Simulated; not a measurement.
One base run on the (001) slab of ZrC (cut from a parent of space group no. 225; 8 atoms in the cell) and variants with one or two settings moved

```
ZrC
1.0
    3.33250     0.00000     0.00000
   -3.33250     3.33250     0.00000
    0.00000     0.00000    23.06930
C Zr
4 4
Direct
  0.00798   0.51036   0.44897
  0.98862   0.99681   0.34616
  0.99748   0.50261   0.65378
  0.00532   0.00559   0.55335
  0.99518   0.99598   0.44903
  0.01139   0.50223   0.34520
  0.00030   0.99486   0.65267
  0.99374   0.49155   0.55083
```

Base run A: PBE, PAW files, self-consistent single point.

Its settings: kpoints.mp_grid.grid = 7 5 1; hamiltonian.xc = pbe; hamiltonian.pseudopotentials = {kind: paw} (an earlier, softer set of the program's PAW files); scf.occupations.method = methfessel_paxton; scf.occupations.width = 0.01 Ry.

The starting cell comes from a database of computed structures (which also holds hypothetical and non-ambient phases and stackings), without a prior relaxation at this level. The slab is cut from that crystal, and its faces are unrelaxed. Its atoms were displaced at random. Spin polarisation is off, though cut faces can carry moments; the slab shows no gap. In the base run, forces exceed 1 eV/Å. Without a gap this mesh is coarse (it stands for a supercell whose shortest in-plane vector is 18 Å).

ΔF is the free energy per atom less that of run A. A dash stands where there is no value to compare (another energy zero or no entropy term, no result, no spin, no clean gap, or a mesh too coarse for one). Total energies depend on the potentials, the functional and any Hubbard or dispersion term, so they are compared only between runs that share all of them.

Run A gave: largest force (eV/Å) 1.470.

Runs:
- B: scf.convergence.dr2_threshold: default (1e-07 eV) → 1e-10 eV
- C: scf.occupations.width: 0.01 Ry → 0.0007 Ry
- D: scf.occupations.method: methfessel_paxton → gaussian; scf.occupations.width: 0.01 Ry → 0.0037 Ry
- E: vacuum of 6 angstrom (first run: 16 Å)
- F: hamiltonian.xc: pbe → r2scan; hamiltonian.dispersion: default → d3bjatm [r2SCAN-D3BJ-ATM]
- G: scf.mixing.preconditioner: default (the program chose LDOS) → kerker; scf.mixing.q_tf: default → 0.5
- H: scf.eigensolver.kind: default (the program chose band_cg) → davidson
- I: scf.mixing.algorithm: default (the program chose MSR1) → anderson; scf.mixing.beta: default → 0.5

**Question.** What does run C change against A?

**Answer.** The free energy hardly moves (within 1 meV/atom) and the largest force goes from 1.470 to 1.494 eV/Å.

**Question.** What does run E change against A?

**Answer.** The free energy rises by 2.7 meV/atom and the largest force goes from 1.470 to 1.520 eV/Å.

```tsv
run	ΔF (meV/atom)	largest force (eV/Å)
A	0.00	1.470
B	0.00	1.470
C	0.07	1.494
D	-0.06	1.481
E	2.7	1.520
F	–	1.466
G	0.00	1.470
H	0.00	1.470
I	0.00	1.470
```

Keys are those of the program.
